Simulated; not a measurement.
Lowest of 15 computed structures of the (510) face of germanium against the chemical potentials of H and Cl, with its surface energy in J/m². Each slab's bottom is built like the top and closed by H; its share is half the symmetric H-closed slab's excess energy. Atoms count from the bulk crystal, ½ H2 and ½ Cl2 at 0 K; no zero-point or thermal terms; pairings within the small cells named, not the largest reconstructions. Small differences also carry the error of unlike k-meshes. Structures: A: unpaired: 0 pairs of surface atoms bonded, no caps; B: 2 pairs of surface atoms bonded, Cl on every dangling bond; C: 2 pairs of surface atoms bonded, H on every dangling bond; D: 2 pairs of surface atoms bonded, Cl on a one-bond Ge at depth 1.1 Å, H on the other 5 dangling bonds.

These are PBE (plane waves to 420 eV, PAW) values and carry that method's errors.

| Δμ(H) (eV) | Δμ(Cl) = -2.6 eV | Δμ(Cl) = -2.2 eV | Δμ(Cl) = -1.9 eV | Δμ(Cl) = -1.6 eV | Δμ(Cl) = -1.3 eV |
|---|---|---|---|---|---|
| -1.6 | A 0.99 | A 0.99 | A 0.99 | [?] | B 0.32 |
| -1.3 | A 0.99 | A 0.99 | A 0.99 | B 0.67 | B 0.32 |
| -1.0 | A 0.99 | [?] | A 0.99 | [?] | B 0.32 |
| -0.7 | A 0.99 | A 0.99 | A 0.99 | B 0.67 | B 0.32 |
| -0.4 | C 0.87 | [?] | D 0.87 | [?] | B 0.32 |

Task: Fill in the missing entries.

Result: 
- -1.6, Δμ(Cl) = -1.6 eV: B 0.67
- -1.0, Δμ(Cl) = -2.2 eV: A 0.99
- -1.0, Δμ(Cl) = -1.6 eV: B 0.67
- -0.4, Δμ(Cl) = -2.2 eV: C 0.87
- -0.4, Δμ(Cl) = -1.6 eV: B 0.67
